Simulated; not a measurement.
We look at the surface energy of the W(100) slab, the mean of its two faces. Reaction: 11 W (bcc) → cell A.

Cell A: a slab of W (bcc, Im-3m) cut along (100), 11 atoms, square cell of 3.18 Å (10.1 Å²), symmetry P4/mmm within 0.02 Å, 15.6 Å thick under 16 Å of vacuum, in-plane vectors held at the crystal's; planes from bottom to top: W × 11; all atoms within 0.5 Å of the crystal's sites, in a cell too small to show a reconstruction; spin state with PBE: run without spin, k-point mesh 15×15×1.
```xyz
11
Lattice="3.1838 0.0000 0.0000 0.0000 3.1838 0.0000 0.0000 0.0000 31.9192" Properties=species:S:1:pos:R:3 pbc="T T T"
W      0.0000     0.0000     8.1620
W      1.5919     1.5919     9.5659
W      0.0000     0.0000    11.2022
W      1.5919     1.5919    12.7727
W      0.0000     0.0000    14.3716
W      1.5919     1.5919    15.9596
W      0.0000     0.0000    17.5476
W      1.5919     1.5919    19.1464
W      0.0000     0.0000    20.7170
W      1.5919     1.5919    22.3533
W      0.0000     0.0000    23.7571
```

Reference: W (bcc, Im-3m), 1 atom in the cell, the relaxed perfect crystal repeated, atoms not moved again; spin state with PBE: run without spin, k-point mesh 15×15×29 on the run's own vectors.

Computed with an electronic-structure code (plane waves, PAW), its PAW set soft_1, cutoff 420 eV. The structures are at rest with PBE, within the held lattices. Neutral cells; Fermi-Dirac smearing of at most 0.10 eV in the solids, energies taken to zero width. A dispersion term (D3(BJ), or D4 for r2SCAN) was computed beside these levels and is taken off wherever the name lacks it. Space groups of crystals are read within 0.01 Å. Nuclei at rest; no vibrational terms. The structures are the rest points that the relaxations reached, not proven lowest. The runs are scalar-relativistic, without spin-orbit coupling. No correction for cell size.

Problem. Predict the value from PBE.

Solution. 4.00 J/m², for 11 W (bcc) → cell A.

The program is an electronic-structure code.
